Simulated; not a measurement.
The starting structures come from a database of crystals and need not be the phases stable at ambient conditions.

**Evanescent states of NaS (P6_3/mmc, not sure to be the ambient phase, 8 atoms a cell, 21.8 Å³ an atom) along the normal of (111)**

Method: r2SCAN (plane waves, PAW).

No gap correction and no spin-orbit coupling.

Energies count from the valence-band top; κ is the least over a 4×4 mesh across the current.

```
E (eV)     κ (1/Å)  where
------  ----------  -----
0.04         0.075      Γ
0.14         0.125      Γ
0.23         0.155      Γ
0.32         0.178      Γ
0.41    (withheld)      Γ
0.49    (withheld)      Γ
0.58    (withheld)      Γ
0.68    (withheld)      Γ
0.77    (withheld)      Γ
0.85    (withheld)      Γ
0.94    (withheld)      Γ
1.03    (withheld)      Γ
1.12    (withheld)      Γ
1.22    (withheld)      Γ
1.30         0.198      Γ
1.40         0.177      Γ
1.49         0.146      Γ
1.57         0.096      Γ
```

Some entries are withheld; supply them.


- 0.41, κ (1/Å): 0.194
- 0.49, κ (1/Å): 0.207
- 0.58, κ (1/Å): 0.217
- 0.68, κ (1/Å): 0.224
- 0.77, κ (1/Å): 0.229
- 0.85, κ (1/Å): 0.231
- 0.94, κ (1/Å): 0.231
- 1.03, κ (1/Å): 0.228
- 1.12, κ (1/Å): 0.222
- 1.22, κ (1/Å): 0.212
